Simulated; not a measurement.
# SnS$_{2}$ in the CdI2 type structure (space group P-3m1, No. 164; layered, stacked along the Cartesian z axis)

Space group P-3m1 (No. 164); a = b = 3.6695 Å, c = 5.8076 Å, α = β = 90.00°, γ = 120.00°

```
atom  site  symmetry       x       y       z
----  ----  --------  ------  ------  ------
Sn      1a      -3m.  0.0000  0.0000  0.0000
S       2d       3m.  0.3333  0.6667  0.2545
```

Method: PBE-D3(BJ) (plane waves to 420 eV, PAW, without spin-orbit coupling), earlier PAW set. k-mesh 10×10×6 (Γ-centred); smearing 0.05 eV (Fermi–Dirac).

The volume per atom is 22.57 Å³ and the density comes out as 4.48 g/cm³. The band gap is 1.27 eV, indirect, K–Γ (87 % along) → k = (0, 0.400, 1/3) in the run's primitive reciprocal basis. The electron mass (principal values) is 0.24, 0.45, 0.76 mₑ. The total energy comes out as -2610.159 eV/atom (σ→0; compares only within this code and set-up).

Masses are band curvatures over ±0.01 Å⁻¹ around the edge. No phonon test of stability was made.

The program is a first-principles code.
